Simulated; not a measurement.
A structure of (AlN)11/(TiN)5 rock salt (110) superlattice on AlN (AlN held in this type, which need not be the stable form) off equilibrium:

```yaml
crystal:
  lattice:
    - [2.87831, 0.00000, 0.00000]
    - [0.00000, 4.07052, 0.00000]
    - [0.00000, 0.00000, 23.56753]
  atoms:
    - { symbol: Al, position: [0.00000, 0.00000, 0.00000] }
    - { symbol: N, position: [0.00000, 0.50000, 0.00000] }
    - { symbol: Al, position: [0.50000, 0.50000, 0.06107] }
    - { symbol: N, position: [0.50000, 0.00000, 0.06107] }
    - { symbol: Al, position: [0.00000, 0.00000, 0.12213] }
    - { symbol: N, position: [0.00000, 0.50000, 0.12213] }
    - { symbol: Al, position: [0.50000, 0.50000, 0.18320] }
    - { symbol: N, position: [0.50000, 0.00000, 0.18320] }
    - { symbol: Al, position: [0.00000, 0.00000, 0.24426] }
    - { symbol: N, position: [0.00000, 0.50000, 0.24426] }
    - { symbol: Al, position: [0.50000, 0.50000, 0.30533] }
    - { symbol: N, position: [0.50000, 0.00000, 0.30533] }
    - { symbol: Al, position: [0.00000, 0.00000, 0.36639] }
    - { symbol: N, position: [0.00000, 0.50000, 0.36639] }
    - { symbol: Al, position: [0.50000, 0.50000, 0.42746] }
    - { symbol: N, position: [0.50000, 0.00000, 0.42746] }
    - { symbol: Al, position: [0.00000, 0.00000, 0.48852] }
    - { symbol: N, position: [0.00000, 0.50000, 0.48852] }
    - { symbol: Al, position: [0.50000, 0.50000, 0.54959] }
    - { symbol: N, position: [0.50000, 0.00000, 0.54959] }
    - { symbol: Al, position: [0.00000, 0.00000, 0.61065] }
    - { symbol: N, position: [0.00000, 0.50000, 0.61065] }
    - { symbol: Ti, position: [0.50000, 0.50000, 0.67401] }
    - { symbol: N, position: [0.50000, 0.00000, 0.67401] }
    - { symbol: Ti, position: [0.00000, 0.00000, 0.73967] }
    - { symbol: N, position: [0.00000, 0.50000, 0.73967] }
    - { symbol: Ti, position: [0.50000, 0.50000, 0.80533] }
    - { symbol: N, position: [0.50000, 0.00000, 0.80533] }
    - { symbol: Ti, position: [0.00000, 0.00000, 0.87098] }
    - { symbol: N, position: [0.00000, 0.50000, 0.87098] }
    - { symbol: Ti, position: [0.50000, 0.50000, 0.93664] }
    - { symbol: N, position: [0.50000, 0.00000, 0.93664] }
```

All values below come from PBE (plane waves to 420 eV, PAW). Spin–orbit coupling is left out; the runs are not spin-polarised. Its k-point mesh 13×9×2, Fermi–Dirac width 0.05 eV.

**Question.** What forces act on the atoms (eV/Å, in the order given), and what is the pressure?

**Answer.** 
| atom | Fx | Fy | Fz |
|---|---|---|---|
| Al1 | 0.000 | 0.000 | -0.519 |
| N2 | 0.000 | 0.000 | 1.648 |
| Al3 | 0.000 | 0.000 | -0.176 |
| N4 | 0.000 | 0.000 | -0.082 |
| Al5 | 0.000 | 0.000 | 0.019 |
| N6 | 0.000 | 0.000 | 0.057 |
| Al7 | 0.000 | 0.000 | 0.000 |
| N8 | 0.000 | 0.000 | -0.012 |
| Al9 | 0.000 | 0.000 | 0.002 |
| N10 | 0.000 | 0.000 | 0.005 |
| Al11 | 0.000 | 0.000 | 0.000 |
| N12 | 0.000 | 0.000 | 0.000 |
| Al13 | 0.000 | 0.000 | -0.002 |
| N14 | 0.000 | 0.000 | -0.005 |
| Al15 | 0.000 | 0.000 | 0.000 |
| N16 | 0.000 | 0.000 | 0.012 |
| Al17 | 0.000 | 0.000 | -0.019 |
| N18 | 0.000 | 0.000 | -0.057 |
| Al19 | 0.000 | 0.000 | 0.176 |
| N20 | 0.000 | 0.000 | 0.082 |
| Al21 | 0.000 | 0.000 | 0.519 |
| N22 | 0.000 | 0.000 | -1.648 |
| Ti23 | 0.000 | 0.000 | 2.614 |
| N24 | 0.000 | 0.000 | -1.895 |
| Ti25 | 0.000 | 0.000 | 0.541 |
| N26 | 0.000 | 0.000 | 0.090 |
| Ti27 | 0.000 | 0.000 | 0.000 |
| N28 | 0.000 | 0.000 | 0.000 |
| Ti29 | 0.000 | 0.000 | -0.541 |
| N30 | 0.000 | 0.000 | -0.090 |
| Ti31 | 0.000 | 0.000 | -2.614 |
| N32 | 0.000 | 0.000 | 1.895 |

Pressure: 6.58 GPa.
